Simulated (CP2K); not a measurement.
# A worked fit of the energy against the mesh, with one run withheld: ZnS (R3m, 2 atoms in the cell)

```
CELL_PARAMETERS angstrom
      3.84457     0.00000     0.00000
      1.92229     3.32950     0.00000
      1.92229     1.10983     3.13908
ATOMIC_POSITIONS crystal
  Zn 0.00531 0.00531 0.00531
  S  0.25000 0.25000 0.25000
```

Level of theory: PBE, GPW, DZVP-MOLOPT-SR-GTH basis, GTH-PBE potentials (GTH_POTENTIALS) run with CP2K.

Base settings: CUTOFF = 600 Ry; REL_CUTOFF = 60 Ry; SMEAR/METHOD = FERMI_DIRAC; ELECTRONIC_TEMPERATURE = 232.09 K; KPOINTS/SCHEME = MONKHORST-PACK 4 4 4; GAMMA_CENTERED = T; XC_FUNCTIONAL = PBE; Zn/BASIS_SET = DZVP-MOLOPT-SR-GTH; Zn/POTENTIAL = GTH-PBE-q12; S/BASIS_SET = DZVP-MOLOPT-SR-GTH.

The last step of the ladder, which sets the zero, is KPOINTS/SCHEME = MONKHORST-PACK 18 18 18.

The starting cell has typed, rounded lattice constants, without a prior relaxation at this level. Its lattice was rescaled by up to half a per cent. One atom was moved a little off its site on purpose. Values carry the incompleteness of an atom-centred basis.

In a gapped crystal the sum over the mesh converges exponentially with the size of the supercell that the mesh stands for: ln(ΔF) = a + b·N.

| KPOINTS/SCHEME | divisions along the first axis | F less the last step's (meV/atom) | ln of it |
|---|---|---|---|
| MONKHORST-PACK 3 3 3 | 3 | 109.21 | 4.693 |
| MONKHORST-PACK 4 4 4 | 4 | 23.45 | 3.155 |
| MONKHORST-PACK 5 5 5 | 5 | 5.80 | 1.758 |
| MONKHORST-PACK 6 6 6 | 6 | ? | ? |
| MONKHORST-PACK 7 7 7 | 7 | 0.48 | -0.734 |

Question: Fit the line to the 4 rows given and predict the withheld one.

Answer: Means: x̄ = 4.7500, ȳ = 2.2180. Σ(x − x̄)(y − ȳ) = -11.79 and Σ(x − x̄)² = 8.750, so b = -1.348 and a = ȳ − b·x̄ = 8.6210; each further division cuts the miss by a factor of 3.8. The largest residual of the fitted rows is 0.12. At x = 6 the line gives 0.533, that is 1.70 meV/atom. The run gave 1.60 meV/atom, a miss of 0.10 meV/atom (6 %). The table is a window of a longer ladder. The rows were chosen because the form fits them, the withheld one included, so this shows the method and is no test of the form.

Left out of this page: 9 runs of the series outside the window shown, repeating another row's setting, or not comparable.
